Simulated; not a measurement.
Take Pt in the fcc (Cu type) structure (space group Fm-3m, No. 225; a = 3.8954 Å; relaxed with 0.1 eV smearing) as the base. Axes: x, y, z lie along the cube axes.

Method: DFT with LDA, PAW potentials and a 420 eV plane-wave cutoff, no SOC.

Strains are applied to the cell and any free atomic positions relax.

One change was made to it. Results:

The energy goes up by 3.5 meV/atom; the shortest interatomic distance falls by 0.039 Å (2.754 Å → 2.715 Å).

**Question.** Which of these changes matches the shifts?
(A) tensor shear ε_xy = +1.43 %
(B) tensor shear ε_xy = +0.29 %
(C) tensor shear ε_xy = +0.86 %
(D) tensor shear ε_xy = +0.57 %

**Answer.** A, tensor shear ε_xy = +1.43 %. For comparison, the energy relative to the base in the other runs: tensor shear ε_xy = +0.29 % gives +0.1 meV/atom; tensor shear ε_xy = +0.86 % gives +1.2 meV/atom; tensor shear ε_xy = +0.57 % gives +0.5 meV/atom.

Stability against distortions was not tested. The final runs are not spin-polarised.
